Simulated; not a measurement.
Start from Mg2Ge in the anti-fluorite structure (space group Fm-3m, No. 225; a = 6.4212 Å). Axes: x, y, z lie along the cube axes.

The values are results of Kohn–Sham DFT with the PBE functional, run with PAW and 420 eV plane waves, no spin-orbit coupling, not measurements.

For the base:

* **Valence-band top at Γ**: 0.00, 0.00, 0.00 eV
* **Pressure**: 0.00 GPa

It is then changed as follows: biaxial strain −1.67 %, plane normal [111], relaxed out of plane (Cartesian); in-plane vectors clamped, the third vector and the atoms free.

What happens to the valence-band top at Γ, pressure and ratio −ε⊥/ε∥?

The valence-band top at Γ (three highest levels, from the VBM) becomes 0.00, 0.00, -0.14 eV (base: 0.00, 0.00, 0.00 eV); the pressure (mean of the normal stresses, compression positive) goes from zero to 1.40 GPa; the ratio −ε⊥/ε∥ comes out as 0.45.

The levels and masses belong to the bands next to the band gap. Stability against distortions was not tested.
